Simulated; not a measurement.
**(Ru,Ti): Ru₃Ti**

A 32-atom cell of (Ru,Ti) started in the hexagonal close-packed structure, site fractions Ru 0.750, Ti 0.250, short-range order 0.00 among the nearest mixed sites of the first mixed sublattice (0 is random, a negative value favours unlike neighbours), space group P1 at the end.

Computed with PBE (plane waves to 420 eV, PAW). No spin–orbit coupling; the runs are not spin-polarised. Its k-point mesh 5×5×5, Fermi–Dirac width 0.05 eV.

The volume per atom comes out as 14.37 Å³ and the Ru–Ru bonds (within 1.22 times the sum of covalent radii) is 2.721 Å on average, from 2.596 to 2.851 (108). The Ru–Ti distances (within 1.22 times the sum of covalent radii) come out as 2.784 Å on average, from 2.538 to 3.703 (77) and the Ti–Ti distances (within 1.22 times the sum of covalent radii) come out as 3.087 Å on average, from 2.760 to 3.749 (16). For Ru–Ti and Ti–Ti this cutoff also takes in some second neighbours, which are the longest distances and are not bonds. Those two counts and averages are therefore higher than for nearest neighbours alone, the Ti–Ti average markedly so.

```xyz
32
Lattice="1.3601 -7.1448 -4.3873 -1.3562 7.1689 -4.4267 6.8317 2.3813 4.3978" Properties=species:S:1:pos:R:3 pbc="T T T"
Ti     1.3252    -0.6172    -3.4263
Ru    -0.0606     1.6440    -3.2705
Ru     1.3477    -5.6127    -3.2702
Ti     2.6904     6.4437    -3.2781
Ru     2.7901     1.6124    -3.2890
Ru     2.7106     1.6223     1.0436
Ti     1.3346     3.9029    -3.2768
Ru     2.7277    -3.1479    -3.2951
Ru     0.0637     6.3759    -3.3511
Ti     6.8473    -0.8302     1.3155
Ru     5.5180     1.5757     1.1230
Ru     4.1019     3.9847    -3.3886
Ru     4.0911     3.9943     1.1701
Ru     4.1335    -0.7390    -3.2978
Ru     5.4636     6.3492     1.0000
Ru     5.4373     1.6404    -3.3508
Ti     2.7477    -1.6152    -1.2389
Ru     1.4470     0.7460    -1.1076
Ru     1.4357     0.8655    -5.5632
Ru     4.0458     5.5677    -1.0765
Ru     4.1017     0.8352    -1.1148
Ru     4.0835     0.7955    -5.5397
Ru     2.7418     3.1931    -1.1175
Ru     4.1070    -4.0017    -1.0888
Ru     2.6792    -1.5343    -5.4237
Ru     0.0137     3.2180    -5.4945
Ru     6.8183     0.7959     3.3947
Ti     5.4393     3.3031    -1.0980
Ru     6.8188    -4.0078    -1.1248
Ru     5.5149    -1.6003    -1.1147
Ti     1.4594    -4.1670    -5.3756
Ti     6.7495     0.7250    -1.3084
```
